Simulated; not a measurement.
## Step by step: formation energy of ZnCu2SnS4 (I-4) from the elements

Subject: the formation energy of ZnCu2SnS4 (I-4) from the elements. Reaction: 4 S (Fddd) + Zn (hcp) + Sn (white tin) + 2 Cu (fcc) → ZnCu2SnS4 (I-4). The sign is products less reactants. The value is per atom of the solid.

ZnCu2SnS4 (I-4), 8 atoms in the cell; spin state with PBE: run without spin. Conventional cell: a = 5.394 Å, b = 5.394 Å, c = 10.789 Å, α = 90.00°, β = 90.00°, γ = 90.00°.

Method: PAW, neutral cells at 0 K with nuclei at rest, on structures from PBE+D3(BJ). The program runs with its default PAW set. Other levels take these structures. The lattices are those relaxed with PBE+D3(BJ), so at other levels the solids can be strained, which adds to the spread. Larger cells are relaxed from a start prepared with the learned potential CHGNet, on a coarser mesh till forces fall under 0.03 eV/Å, which some starts already meet. A dispersion term (D3(BJ), or D4 for r2SCAN) was computed beside these levels and is taken off wherever the name lacks it. Spin-orbit coupling is left out. No Hubbard U is applied.

Total energies of the cells in eV, at zero smearing width. They compare only within one column; the weights balance every element.

| cell | atoms | weight | PBE | PBEsol |
|---|---|---|---|---|
| ZnCu2SnS4 (I-4) | 8 | +8 | -26205.49233 | -25951.65518 |
| S (Fddd) | 32 | −1 | -28864.72933 | -28316.48230 |
| Zn (hcp) | 2 | −4 | -6638.03352 | -6561.81005 |
| Sn (white tin) | 2 | −4 | -12048.32783 | -11899.56239 |
| Cu (fcc) | 1 | −16 | -6625.15759 | -6588.77340 |

PBE: 8 × (-26205.49233) − (-28864.72933) − 4 × (-6638.03352) − 4 × (-12048.32783) − 16 × (-6625.15759) = -31.242 eV; dividing by 64 atoms gives -0.49 eV/atom.

PBEsol: 8 × (-25951.65518) − (-28316.48230) − 4 × (-6561.81005) − 4 × (-11899.56239) − 16 × (-6588.77340) = -30.895 eV; dividing by 64 atoms gives -0.48 eV/atom.

What follows from the PBE value: A formula unit of ZnCu2SnS4 has 8 atoms, so it forms with -0.4882 × 8 = -3.906 eV, or -376.9 kJ/mol at 96.485 kJ/mol per eV.
